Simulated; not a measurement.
# TiSi2: tensor shear ε_yz = −1.16 %

The parent structure is TiSi2 (space group Cmcm, No. 63; a = 3.5459 Å, b = 13.5650 Å, c = 3.5797 Å). Axes: x, y, z lie along a, b, c of the conventional cell.

The change: a pure shear with ε_yz = ε_zy = -0.0116, atoms relaxed at fixed cell.

The values are results of an electronic-structure code, PBE, PAW, cutoff 420 eV, no spin-orbit coupling, earlier PAW set, not measurements. Settings: 14×14×13 k-points, 0.05 eV Fermi–Dirac smearing.

* **Shortest interatomic distance**: 2.385 Å (base 2.404 Å)
* **Energy relative to the base (free energy F)**: +2.9 meV/atom
* **Pressure (mean of the normal stresses, compression positive)**: 0.1 GPa (base 0.0 GPa)
* **Band gap**: zero (base zero)
* **Stress (xx, yy, zz, yz, xz, xy; compression positive)**: (0.1, 0.1, 0.1, 2.8, 0.0, 0.0) GPa (rough)

Final structure:

```
CELL_PARAMETERS angstrom
      1.77297    -6.78252     0.07868
      1.77297     6.78252    -0.07868
      0.00000    -0.04152     3.57969
ATOMIC_POSITIONS crystal
  Si 0.94082 0.05918 0.75151
  Si 0.05918 0.94082 0.24849
  Si 0.25024 0.74976 0.75026
  Si 0.74976 0.25024 0.24974
  Ti 0.60315 0.39685 0.75069
  Ti 0.39685 0.60315 0.24931
```

Cost of the whole job for the changed cell (relaxation, final SCF and bands): about 6 core-minutes (a rough figure).

Without a gap, meshes like the base's 14×14×13 leave anisotropic stresses uncertain by several tenths of a GPa, and small strain energies with them. The cells carry an imposed strain or load. Stability against distortions was not tested. The final runs are not spin-polarised.
